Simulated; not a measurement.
Start from Ba in the bcc (W type) structure (space group Im-3m, No. 229; a = 5.0241 Å; relaxed with 0.1 eV smearing). Axes: x, y, z lie along the cube axes.

Computed with DFT with PBE, PAW potentials and a 420 eV plane-wave cutoff, no spin-orbit coupling.

Perturbation: the cell is scaled by 1.0150 in all directions; the atoms relax in the strained cell.

Task: Predict the stress tensor and what it implies for the stiffness.

Result: Stress of the strained cell less that of the base (GPa, compression positive):
```
   -0.4     0.0     0.0
    0.0    -0.4     0.0
    0.0     0.0    -0.4
```

Then B = −ΔP/(ΔV/V₀) with ΔV/V₀ = 0.0457 gives secant stiffness values (nonlinear terms included at this strain): B ≈ 7.9 GPa.

Whether these cells are dynamically stable was not tested.
